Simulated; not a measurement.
## HfO2, response to strain

Base system: HfO$_{2}$ (space group P4_2/nmc, No. 137).

```xyz
6
Lattice="3.5675 0.0000 0.0000 0.0000 3.5675 0.0000 0.0000 0.0000 5.1667" Properties=species:S:1:pos:R:3 pbc="T T T"
Hf     0.0000     0.0000     0.0000
Hf     1.7838     1.7838     2.5833
O      0.0000     1.7838     1.0339
O      0.0000     1.7838     3.6172
O      1.7838     0.0000     1.5495
O      1.7838     0.0000     4.1328
```

Cartesian axes are those of the cell as printed.

Strains are applied to the cell and any free atomic positions relax; under biaxial strain the out-of-plane vector relaxes too.

Computed with PBEsol (PAW, no spin-orbit coupling), earlier PAW set.

Notes on the quantities. electron mass: principal values.

```json
[
 {"case": "base", "space group": "P4_2/nmc (No. 137)", "band gap": "4.57 eV", "electron mass": "0.79, 0.80, 0.94 mₑ (at Γ)", "smallest direct gap": "4.65 eV"},
 {"case": "biaxial strain −2.42 %, plane normal [001], relaxed out of plane", "space group": "P4_2/nmc (No. 137)", "band gap": "4.51 eV", "electron mass": "0.74, 0.74, 1.0 mₑ (at Γ)", "smallest direct gap": "4.63 eV"},
 {"case": "biaxial strain −1.23 %, plane normal [001], relaxed out of plane", "space group": "P4_2/nmc (No. 137)", "band gap": "4.54 eV", "electron mass": "0.77, 0.77, 1.0 mₑ (at Γ)", "smallest direct gap": "4.65 eV"},
 {"case": "biaxial strain −0.14 %, plane normal [001], relaxed out of plane", "space group": "P4_2/nmc (No. 137)", "band gap": "4.57 eV", "electron mass": "0.79, 0.79, 0.93 mₑ (at Γ)", "smallest direct gap": "4.65 eV"},
 {"case": "isotropic strain +1.49 %", "space group": "P4_2/nmc (No. 137)", "band gap": "4.52 eV", "electron mass": "–", "smallest direct gap": "4.63 eV"},
 {"case": "uniaxial strain ε_xx = +2.79 %", "space group": "Pmmn (No. 59)", "band gap": "4.41 eV", "electron mass": "0.57, 0.58, 1.9 mₑ (at Γ)", "smallest direct gap": "4.49 eV"},
 {"case": "uniaxial strain ε_xx = +5.25 %", "space group": "Pmmn (No. 59)", "band gap": "4.20 eV", "electron mass": "0.57, 0.58, 1.9 mₑ (at Γ)", "smallest direct gap": "4.28 eV"},
 {"case": "uniaxial strain ε_zz = −2.61 %", "space group": "P4_2/nmc (No. 137)", "band gap": "4.39 eV", "electron mass": "0.54, 0.54, 1.8 mₑ (at Γ)", "smallest direct gap": "4.43 eV"},
 {"case": "tensor shear ε_xy = −0.91 %", "space group": "Ccce (No. 68)", "band gap": "4.54 eV", "electron mass": "0.77, 0.82, 1.0 mₑ (at Γ)", "smallest direct gap": "4.57 eV"}
]
```

With Hf present, leaving out spin-orbit coupling can change the band edges. Masses are band curvatures over ±0.01 Å⁻¹ around the edge. Stability against distortions was not tested. This is not the structure that HfO2 has at room temperature and ambient pressure.
